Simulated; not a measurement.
Cr on the Sr site + O vacancy (Cr_Sr+V_O) (rock-salt SrO host)

Method: PBE, PAW (plane waves to 420 eV). The supercell holds 64 host sites (2×2×2 repeats of a cell of 8 atoms), with a 2×2×2 shifted k-point sampling for the final energies. Sites at the start: the Sr site; O 2.60 Å away. Finite-size correction: monopole term and site-potential alignment. Dielectric constants: PBE linear response of the host. Host gap at this level: 3.33 eV. A cell of this size leaves errors of a few tenths of an eV. Levels are measured in PBE's own, too narrow, gap. Spin–orbit coupling is left out, and no Hubbard U is applied to the open shells. Each state is the lowest found from its start.

Formation energies E_f are given with the Fermi level at the valence-band maximum. Chemical conditions: O-rich (Δμ(O) = 0.00 eV, Δμ(Sr) = -5.44 eV, Δμ(Cr) = -5.71 eV, bounded by CrO2 (P4_2/mnm); only phases computed here count, gases as isolated molecules at 0 K). Reference phases: Cr: bcc Cr, antiferromagnetic, O: O2 molecule in a box, Sr: fcc Sr.

The name describes the start; the neighbours show where the atoms ended.

Charges with a result: +2, +1, 0, −1. Others weren't obtained, and one of them could lie lower, also by skipping a charge.

| charge | moment (μB) | point group | largest move off a lattice site (Å) | neighbours of the last Cr atom of the defect at the end (Å) | image correction with alignment (eV) | E_f, O-rich (eV) | above the lowest spin state (eV) |
|---|---|---|---|---|---|---|---|
| +2 | 4.0 | Cs | 0.53 | O 1.89, O 1.90, O 1.98, O 3.07, O 3.07 | 0.16 | 5.60 | 0.00 |
| +2 | not spin-polarised | Cs | 0.88 | O 1.78, O 1.78, O 1.91 | 0.10 | 6.86 | 1.26 |
| +1 | 3.0 | Cs | 0.42 | O 1.93, O 1.93, O 2.73, O 2.95, O 2.95, Sr 3.33 | -0.05 | 7.39 | 0.00 |
| +1 | 3.0 | Cs | 0.42 | O 1.93, O 1.93, O 2.73, O 2.95, O 2.95, Sr 3.33 | -0.05 | 7.39 | 0.00 |
| 0 | 4.0 | Cs | 0.74 | O 2.03, O 2.03, O 2.92, Sr 3.06 | 0.00 | 9.80 | 0.00 |
| 0† | not spin-polarised | – | 0.99 | O 1.79, O 1.79, Sr 2.88, Sr 3.16, Sr 3.16, O 3.37 | 0.00 | 11.79 | 1.99 |
| −1 | 5.0 | Cs | 0.73 | O 2.23, O 2.23, Sr 3.17, Sr 3.17, Sr 3.17 | 0.25 | 12.87 | 0.00 |
| −1 | 5.0 | Cs | 0.73 | O 2.23, O 2.23, Sr 3.17, Sr 3.17, Sr 3.17 | 0.25 | 12.87 | 0.00 |

† A state of higher energy that isn't settled.

Point groups are those of the whole cell at tolerances of 0.03 and 0.1 Å ("near" where only the looser one holds); none is given for unsettled states.

Starting moments that weren't kept: charge +1 began with 1 μB and ended with 3.0; charge +1 began with 5 μB and ended with 3.0; charge −1 began with 1 μB and ended with 5.0; charge −1 began with 3 μB and ended with 5.0.

Transition levels above the valence-band maximum: ε(+2/+1) = 1.79 eV; ε(+1/0) = 2.41 eV; ε(0/−1) = 3.07 eV. On the lower envelope of the bound states, inside the gap: (+2/+1) at 1.79 eV; (+1/0) at 2.41 eV; (0/−1) at 3.07 eV.

Flagged in the runs: a doubtful potential alignment, a strain field that reaches the edge of the cell.

All states together cost roughly 11 core-hours.
